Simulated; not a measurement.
Here is the system:

```
GaN
1.0
    0.00000     2.24904     2.26366
    2.24904     0.00000     2.26366
    2.24904     2.24904     0.00000
N Ga
1 1
Direct
  0.75000   0.75000   0.75000
  0.00000   0.00000   0.00000
```

No spin polarisation.

Method: PBEsol/PAW, spin-orbit coupling left out. Settings: 13×13×13 k-points, 0.05 eV Fermi–Dirac smearing.

Predict the gap character, electron mass, band gap and pressure.


- Gap character = direct at Γ
- Electron mass = 0.15 mₑ (at Γ)
- Band gap = 1.65 eV
- Pressure (mean of the normal stresses, compression positive) = -1.20 GPa

The cells carry an imposed strain or load. Effective masses come from finite differences of ±0.01 Å⁻¹. No phonon test of stability was made. The cell was made from GaN in the zinc blende structure (space group F-43m, No. 216) by this change: uniaxial strain ε_zz = +0.65 %. This is not the structure that GaN has at room temperature and ambient pressure.
